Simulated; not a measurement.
Start of a relaxation of (MgS)4/(MgSe)5 zinc blende (111) superlattice on Ge (MgS and MgSe held in this type, which need not be the stable form):

```xyz
18
Lattice="4.0750 0.0000 0.0000 -2.0375 3.5290 0.0000 0.0000 0.0000 30.8585" Properties=species:S:1:pos:R:3 pbc="T T T"
Mg     0.0000     0.0000     0.0000
S      0.0000     0.0000     2.4489
Mg     0.0000     2.3527     3.2652
S      0.0000     2.3527     5.7141
Mg     2.0375     1.1763     6.5304
S      2.0375     1.1763     8.9793
Mg     0.0000     0.0000     9.7956
S      0.0000     0.0000    12.2445
Mg     0.0000     2.3527    13.0608
Se     0.0000     2.3527    15.7305
Mg     2.0375     1.1763    16.6204
Se     2.0375     1.1763    19.2900
Mg     0.0000     0.0000    20.1799
Se     0.0000     0.0000    22.8495
Mg     0.0000     2.3527    23.7394
Se     0.0000     2.3527    26.4091
Mg     2.0375     1.1763    27.2989
Se     2.0375     1.1763    29.9686
```

All values below come from PBE (plane waves to 420 eV, PAW). Scalar-relativistic, without spin–orbit coupling. Its k-point mesh 9×9×1, Fermi–Dirac width 0.01 eV.

Held fixed: cell quantities a, b, angles; free forces relaxed under 0.02 eV/Å.

Question: What does it relax into, and how much energy is released?

Answer: The energy falls by 0.123 eV, and the end has space group P3m1, which the start had and the run cannot lower.

```xyz
18
Lattice="4.0750 0.0000 0.0000 -2.0375 3.5290 0.0000 0.0000 0.0000 30.8785" Properties=species:S:1:pos:R:3 pbc="T T T"
Mg     0.0000     0.0000     0.0280
S      0.0000     0.0000     2.4926
Mg     0.0000     2.3527     3.2910
S      0.0000     2.3527     5.7554
Mg     2.0375     1.1763     6.5552
S      2.0375     1.1763     9.0195
Mg     0.0000     0.0000     9.8193
S      0.0000     0.0000    12.2840
Mg     0.0000     2.3527    13.0812
Se     0.0000     2.3527    15.6703
Mg     2.0375     1.1763    16.6456
Se     2.0375     1.1763    19.2348
Mg     0.0000     0.0000    20.2104
Se     0.0000     0.0000    22.7998
Mg     0.0000     2.3527    23.7755
Se     0.0000     2.3527    26.3649
Mg     2.0375     1.1763    27.3403
Se     2.0375     1.1763    29.9291
```
